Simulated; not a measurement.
Start from GeSe in the GeS type structure (space group Pnma, No. 62; a = 10.961 Å, b = 3.876 Å, c = 4.432 Å). Axes: x, y, z lie along a, b, c of the conventional cell.

Modification: 5 GPa uniaxial compression along z, with the cell and atoms free to relax against it.

Levels (PAW): PBE-D3(BJ) (420 eV, without spin-orbit coupling); r2SCAN (500 eV, no spin-orbit coupling); HSE06 (420 eV, scalar-relativistic without spin-orbit coupling); PBE+SOC (420 eV, spin-orbit coupling included).

One geometry, relaxed with PBE-D3(BJ) under the load, under each level. Its cell is far from the start: a = 11.247 Å, b = 4.228 Å, c = 3.889 Å, so b is now longer than c, while the space group was held at Pnma:

Notes on the quantities. band gap: uncertain, since a band edge found is a saddle point, so the true edge lies elsewhere and the gap may be smaller.

```tsv
level	band gap	lowest conduction level above the VBM at special points
PBE-D3(BJ)	0.38 eV	Z 0.68 eV; Γ 0.86 eV; U 0.95 eV; Y 1.40 eV
r2SCAN	0.46 eV	Z 0.77 eV; Γ 0.97 eV; U 1.02 eV; Y 1.69 eV
HSE06	0.66 eV	Z 0.98 eV; Γ 1.21 eV; U 1.23 eV
PBE+SOC	0.36 eV	Z 0.66 eV; Γ 0.84 eV; U 0.91 eV; Y 1.38 eV
```

The other levels were not relaxed again; they use the same geometry. HSE06 was sampled on its mesh, a few special points and the semilocal edge points, so its gap is an upper bound. The spin-orbit shifts are approximate. Relaxations keep the symmetry that start and load share; stability was not tested. The D3 term's C6 switches between coordination references near this geometry, which can add small steps to energies.
